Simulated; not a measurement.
# CaF2: pressure series

Consider CaF$_{2}$ (space group Pnma, No. 62; a cell from a computed database, its experimental status unchecked).

```
CELL_PARAMETERS angstrom
      5.90380     0.00000     0.00000
      0.00000     3.56430     0.00000
      0.00000     0.00000     6.95218
ATOMIC_POSITIONS crystal
  Ca 0.25051 0.25000 0.89163
  Ca 0.74949 0.75000 0.10837
  Ca 0.24949 0.75000 0.39163
  Ca 0.75051 0.25000 0.60837
  F  0.48168 0.25000 0.16274
  F  0.51832 0.75000 0.83726
  F  0.01832 0.75000 0.66274
  F  0.98168 0.25000 0.33726
  F  0.64205 0.75000 0.42432
  F  0.35795 0.25000 0.57568
  F  0.85795 0.25000 0.92432
  F  0.14205 0.75000 0.07568
```

Cell and atoms are relaxed at each pressure.

The values are results of PBEsol (PAW, no SOC), not measurements.

```
case              band gap  volume per atom
----------------  --------  ---------------
base               7.71 eV         12.19 Å³
pressure −1 GPa    7.61 eV         12.36 Å³
pressure 0.3 GPa   7.74 eV         12.14 Å³
pressure 0.7 GPa   7.77 eV         12.08 Å³
pressure 1.5 GPa   7.84 eV         11.97 Å³
pressure 3 GPa     7.96 eV         11.78 Å³
pressure 5 GPa     8.06 eV         11.54 Å³
pressure 7.5 GPa   8.10 eV         11.29 Å³
pressure 10 GPa    8.13 eV         11.07 Å³
```

Load acts through the strain it causes; cell and atoms are relaxed under it. No phonon test of stability was made. Competing high-pressure phases were not computed.
